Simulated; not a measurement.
Cl_Al in fcc Al (start: the Al site; 108-site cell, 4×4×4 shifted sampling), host crystal and elements as references (Δμ(Al) = 0.00 eV, Δμ(Cl) = 0.00 eV; Cl taken from its element, since no compound that bounds it was computed at this level, though AlCl₃ would form first and hold Δμ(Cl) well below zero; only phases computed here count, gases as isolated molecules at 0 K). Calculation: PBE, PAW (plane waves to 420 eV). In charge state 0 (not spin-polarised), with Cl centred on the site in full cubic symmetry, the formation energy is 0.89 eV. The crystal has 6.06 × 10^22 Al sites per cm³.

Question: Estimate the formal concentration at these chemical potentials and 1300 K in the dilute limit, leaving out vibrational entropy and degeneracy. Real Al is liquid at this temperature; treat the crystal as if it stayed solid.

Answer: kT = 0.1120 eV; c = N exp(−E_f / kT) = 6.06 × 10^22 × exp(−7.9) ≈ 2 × 10^19 cm^-3. An error of 0.2 eV in E_f moves this by a factor of 6.
